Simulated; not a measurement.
Sb_P (zinc-blende InP host)

These are PBE, PAW (plane waves to 420 eV) values and carry that method's errors. Cell and caveats: 64-site cell; 2×2×2 shifted k-points; start: the P site; no spin–orbit coupling; cell held at the host's lattice constant, which leaves a small elastic finite-size error.

Neighbours after relaxation, in Å: of the Sb atom: In 2.77, In 2.77, In 2.77, In 2.77.

Formation energies E_f are those of the neutral cell. Chemical conditions: In-rich (Δμ(P) = -0.49 eV, Δμ(Sb) = -0.25 eV, bounded by zinc-blende InSb; only phases computed here count, gases as isolated molecules at 0 K). Reference phases: P: black phosphorus, Sb: rhombohedral Sb.

```
charge         moment (μB)  largest move off a lattice site (Å)  E_f, In-rich (eV)
------  ------------------  -----------------------------------  -----------------
0       not spin-polarised                                 0.19               0.38
```
